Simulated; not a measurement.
Start from Sn in the diamond structure (space group Fd-3m, No. 227; relaxed with 0.1 eV smearing).

```xyz
2
Lattice="0.0000 3.3281 3.3281 3.3281 0.0000 3.3281 3.3281 3.3281 0.0000" Properties=species:S:1:pos:R:3 pbc="T T T"
Sn     0.0000     0.0000     0.0000
Sn     1.6640     1.6640     1.6640
```

Cartesian axes are those of the cell as printed.

Calculations: Kohn–Sham DFT with the PBE functional, run with PAW and 420 eV plane waves, no spin-orbit coupling.

It is then changed as follows: tensor shear ε_xy = +0.29 % (engineering shear γ = 0.0058); the atoms relax in the strained cell.

Estimate the effect on the stress.

The stress (xx, yy, zz, yz, xz, xy; compression positive) amounts to (0.0, 0.0, 0.0, 0.0, 0.0, -0.1) GPa.

No phonon test of stability was made.
